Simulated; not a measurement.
(SrSe)6/(NaBr)6 rock salt (001) superlattice on NaBr

A (001) superlattice of 6 layers of SrSe and 6 of NaBr (both in the rock salt type), in-plane lattice that of NaBr; the cell holds Sr6Se6Na6Br6. Offsets are the edge of NaBr less that of SrSe.

Level of theory: PBE (plane waves to 420 eV, PAW). Scalar-relativistic, without spin–orbit coupling; PBE gaps are too small against experiment. Its k-point mesh 6×6×1, Fermi–Dirac width 0.01 eV.

The period is 37.31 Å and the in-plane lattice vector is 4.269 Å. The PBE gap of the superlattice over the mesh and listed points off it comes out as 2.16 eV. The valence offset, NaBr less SrSe (PBE) is -1.79 eV, the conduction offset, NaBr less SrSe (PBE) is +0.23 eV and the alignment (PBE) comes out as type I (straddling).

```xyz
24
Lattice="4.2692 0.0000 0.0000 0.0000 4.2692 0.0000 0.0000 0.0000 37.3077" Properties=species:S:1:pos:R:3 pbc="T T T"
Sr     0.0000     0.0000     0.0977
Se     2.1346     2.1346     0.0557
Sr     2.1346     2.1346     3.2521
Se     0.0000     0.0000     3.2641
Sr     0.0000     0.0000     6.4530
Se     2.1346     2.1346     6.4489
Sr     2.1346     2.1346     9.6406
Se     0.0000     0.0000     9.6447
Sr     0.0000     0.0000    12.8414
Se     2.1346     2.1346    12.8295
Sr     2.1346     2.1346    15.9959
Se     0.0000     0.0000    16.0379
Na     0.0000     0.0000    19.0849
Br     2.1346     2.1346    19.1915
Na     2.1346     2.1346    22.1959
Br     0.0000     0.0000    22.1631
Na     0.0000     0.0000    25.1842
Br     2.1346     2.1346    25.1970
Na     2.1346     2.1346    28.2171
Br     0.0000     0.0000    28.2043
Na     0.0000     0.0000    31.2054
Br     2.1346     2.1346    31.2382
Na     2.1346     2.1346    34.3164
Br     0.0000     0.0000    34.2099
```
